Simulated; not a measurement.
wurtzite AlAs, (11-20) cell, strained to InP (AlAs held in this type, which need not be the stable form; held in plane at the lattice of InP): strain +4.08 and +3.89 % in plane, -1.95 % along the normal after relaxing.

```yaml
crystal:
  lattice:
    - [7.28555, 0.00000, 0.00000]
    - [0.00000, 6.90156, 0.00000]
    - [0.00000, 0.00000, 3.96313]
  atoms:
    - { symbol: Al, position: [0.00086, 0.00213, 0.00000] }
    - { symbol: As, position: [0.99385, 0.37387, 0.00000] }
    - { symbol: Al, position: [0.66580, 0.50213, 0.00000] }
    - { symbol: As, position: [0.67282, 0.87387, 0.00000] }
    - { symbol: Al, position: [0.50086, 0.00213, 0.50000] }
    - { symbol: As, position: [0.49385, 0.37387, 0.50000] }
    - { symbol: Al, position: [0.16580, 0.50213, 0.50000] }
    - { symbol: As, position: [0.17282, 0.87387, 0.50000] }
```

Methods: PBE (plane waves to 420 eV, PAW); HSE06 (plane waves to 420 eV, PAW); HSE06 with spin-orbit coupling (plane waves to 420 eV, PAW). Geometries and values that name no level are of the first. Values not marked SOC have no spin–orbit coupling; PBE gaps are too small against experiment. Fermi–Dirac width 0.01 eV. HSE06 ran on meshes of its own (3×3×5, 3×3×4); its edges and gaps are taken over the mesh and over extra points off it, mostly where PBE has its edges.

All levels ran on one geometry.

```tsv
level	mesh	gap (eV)	valence edge over the mean potential (eV)	conduction edge (eV)
HSE06	3×3×5	1.77	0.65	2.42
HSE06+SOC	3×3×4	1.74	0.68	2.43
```
